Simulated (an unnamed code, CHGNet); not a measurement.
## PbF4 (I4/mmm, No. 139): properties by level of theory

| level (code) | lattice constant a (Å) | c axis length (Å) |
|---|---|---|
| CHGNet 0.3.0 (CHGNet) | [?] | [?] |
| LDA (unnamed code) | 4.248 | 7.605 |
| PBE (unnamed code) | 4.379 | [?] |
| PBE-D3(BJ) (unnamed code) | 4.355 | 8.227 |
| r²SCAN+rVV10 (unnamed code) | 4.276 | [?] |

### Question
Fill in the missing entries.

### Answer

- CHGNet 0.3.0 (CHGNet), lattice constant a (Å): 4.368
- CHGNet 0.3.0 (CHGNet), c axis length (Å): 8.295
- PBE (unnamed code), c axis length (Å): 8.945
- r²SCAN+rVV10 (unnamed code), c axis length (Å): 7.719

The unnamed code's density-functional and Hartree–Fock values are scalar-relativistic unless marked +SOC, with PAW data made under PBE.

Computed values are for the static lattice.
